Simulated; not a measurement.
Base system: BeSe in the zinc blende structure (space group F-43m, No. 216; a = 5.082 Å).

Structures relaxed with plane-wave PAW DFT at the LDA level (unnamed code 420 eV), without spin-orbit coupling.

Base:

Simulated powder pattern, Co Kα, λ = 1.79026 Å (kinematic, ideal powder, no thermal factors, no anomalous dispersion; the 8 strongest lines at most, above 2 %, up to 2θ = 90°):

| 2θ (°) | I/Imax (%) | hkl |
|---|---|---|
| 35.53 | 100 | (111) |
| 41.26 | 42 | (200) |
| 59.77 | 39 | (220) |
| 71.50 | 40 | (311) |
| 75.21 | 10.0 | (222) |
| 89.59 | 6.9 | (400) |

It is then changed as follows: every lattice vector is shortened by 1.00 %, atoms relaxed at fixed cell.

After the change:

Simulated powder pattern, Co Kα, λ = 1.79026 Å (kinematic, ideal powder, no thermal factors, no anomalous dispersion; the 8 strongest lines at most, above 2 %, up to 2θ = 90°):

```tsv
2θ (°)	d (Å)	I/Imax (%)	hkl
35.90	2.905	100	(111)
41.69	2.515	42	(200)
60.43	1.779	38	(220)
72.33	1.517	40	(311)
76.10	1.452	10.0	(222)
```

The indices refer to the base's conventional cell; one index is shown for lines that coincide.

The cells carry an imposed strain or load. No phonon test of stability was made.
